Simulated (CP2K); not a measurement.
## Several settings converged on ScPt3 (P4mm, 4 atoms in the cell)

```
ScPt3
1.0
    3.96432     0.00000     0.00000
    0.00000     3.96432     0.00000
    0.00000     0.00000     3.96432
Sc Pt
1 3
Direct
  0.00000   0.00000   0.01261
  0.50000   0.50000   0.00000
  0.00000   0.50000   0.50000
  0.50000   0.00000   0.50000
```

Base method: PBEsol, GPW, DZVP-MOLOPT-SR-GTH basis, GTH-PBE potentials (GTH_POTENTIALS) in CP2K.

Base settings: CUTOFF = 600 Ry; REL_CUTOFF = 40 Ry; SMEAR/METHOD = FERMI_DIRAC; ELECTRONIC_TEMPERATURE = 1160.45 K; KPOINTS/SCHEME = MONKHORST-PACK 3 3 3; XC_FUNCTIONAL = PBE:PBESOL; Sc/BASIS_SET = DZVP-MOLOPT-SR-GTH; Sc/POTENTIAL = GTH-PBE-q11; Pt/BASIS_SET = DZVP-MOLOPT-SR-GTH; Pt/POTENTIAL = GTH-PBE-q18.

Core times come from one kind of shared machine, to one figure; runs under 30 s give none.

**The cutoff of the density grid**

The mesh stays at the base's, so the ladder's end is converged at best in this setting alone.

Only quantities that move along the ladder and can be compared are tabulated.

| CUTOFF | free energy less the last step's (meV/atom) | pressure (GPa) | largest difference of a force vector from the last step's (eV/Å) | core time / last (rough) |
|---|---|---|---|---|
| 210 Ry | 3.98 | -2.82 | 0.053 | – |
| 270 Ry | 0.94 | -2.79 | 0.003 | 0.6 |
| 330 Ry | 0.16 | -2.72 | 0.012 | 0.6 |
| 420 Ry | -0.05 | -2.71 | 0.001 | 0.8 |
| 540 Ry | 0.01 | -2.72 | 0.003 | 0.7 |
| 600 Ry | 0.04 | -2.72 | 0.003 | 0.7 |
| 720 Ry | 0.00 | -2.72 | 0.000 | 0.5 |
| 900 Ry | 0.01 | -2.72 | 0.000 | 0.9 |
| 1440 Ry | 0.00 | -2.72 | 0.000 | 1 |

Coarsest CUTOFF that holds the free energy within 0.5 meV/atom of the last step, with all finer ones: 330 Ry; the step before is off by 0.94 meV/atom.

Coarsest CUTOFF that holds the pressure within 0.05 GPa of the last step, with all finer ones: 330 Ry; the step before is off by 0.08 GPa.

Coarsest CUTOFF that holds the forces within 0.005 eV/Å of the last step, with all finer ones: 420 Ry; the step before is off by 0.012 eV/Å.

**The setting basis**

Level: DFT PBEsol, GPW, the basis of each row, GTH-PBE potentials (from GTH_POTENTIALS for the MOLOPT-SR-GTH sets, from POTENTIAL_UZH for the MOLOPT-PBE-GTH sets).

Moved along: ADDED_MOS, Sc/BASIS_SET, Pt/BASIS_SET.

The second cell is the first with its lattice scaled by 0.98.

The mesh stays at the base's, so the ladder's end is converged at best in this setting alone.

The sets are ordered by size and need not be nested.

Only quantities that move along the ladder and can be compared are tabulated.

```tsv
basis (functions)	energy of the compressed cell less the first (meV/atom)	pressure (GPa)	largest difference of a force vector from the last step's (eV/Å)	core time / last (rough)
SZV-MOLOPT-SR-GTH (40)	143.52	16.66	0.164	–
DZVP-MOLOPT-PBE-GTH-q11; DZVP-MOLOPT-PBE-GTH-q18 (104)	29.52	-2.28	0.005	1
DZVP-MOLOPT-SR-GTH (104)	27.34	-2.72	0.002	0.9
TZVP-MOLOPT-PBE-GTH-q11; TZVP-MOLOPT-PBE-GTH-q18 (140)	24.67	-3.03	0.005	1
TZVP-MOLOPT-SR-GTH (140)	25.26	-3.00	0.002	0.8
TZV2P-MOLOPT-PBE-GTH-q11; TZV2P-MOLOPT-PBE-GTH-q18 (168)	25.05	-2.95	0.006	1
TZV2P-MOLOPT-SR-GTH (168)	26.03	-2.86	0.000	1
```

Coarsest basis (functions) that holds the forces within 0.02 eV/Å of the last step, with all finer ones: DZVP-MOLOPT-PBE-GTH-q11; DZVP-MOLOPT-PBE-GTH-q18 (104); the step before is off by 0.16 eV/Å.

Coarsest basis (functions) that holds the pressure within 1 GPa of the last step, with all finer ones: DZVP-MOLOPT-PBE-GTH-q11; DZVP-MOLOPT-PBE-GTH-q18 (104); the step before is off by 20 GPa.

Coarsest basis (functions) that holds the energy of the compressed cell less the first within 2 meV/atom of the last step, with all finer ones: DZVP-MOLOPT-SR-GTH (104); the step before is off by 3.5 meV/atom.

On the base run: the starting cell comes from a database of computed structures (which also holds hypothetical and non-ambient phases and stackings), without a prior relaxation at this level. Its lattice was rescaled by up to half a per cent. One atom was moved a little off its site on purpose. Spin polarisation is off. Values carry the incompleteness of an atom-centred basis. The potentials were made for another functional than the one used. Without a gap this mesh is coarse (it stands for a supercell whose shortest vector is 12 Å).

Left out of this page: 1 run of the series outside the window shown, repeating another row's setting, or not comparable.
